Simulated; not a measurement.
The parent structure is Ca in the fcc (Cu type) structure (space group Fm-3m, No. 225; relaxed with 0.1 eV smearing).

```
CELL_PARAMETERS angstrom
      0.00000     2.76325     2.76325
      2.76325     0.00000     2.76325
      2.76325     2.76325     0.00000
ATOMIC_POSITIONS crystal
  Ca 0.00000 0.00000 0.00000
```

Cartesian axes are those of the cell as printed.

The values are results of Kohn–Sham DFT with the PBE functional, run with PAW and 420 eV plane waves, no spin-orbit coupling, not measurements.

Base values:

The shortest interatomic distance comes out as 3.908 Å.

Modification: biaxial strain −2.08 %, plane normal [111], relaxed out of plane (Cartesian); in-plane vectors clamped, the third vector and the atoms free.

**Question.** What does the calculation give for the ratio −ε⊥/ε∥, shortest interatomic distance and energy relative to the base after the change?

**Answer.** The ratio −ε⊥/ε∥ comes out as 0.34; the shortest interatomic distance drops by 0.081 Å, from 3.908 Å to 3.827 Å; the energy goes up by 5.2 meV/atom.

Whether these cells are dynamically stable was not tested.
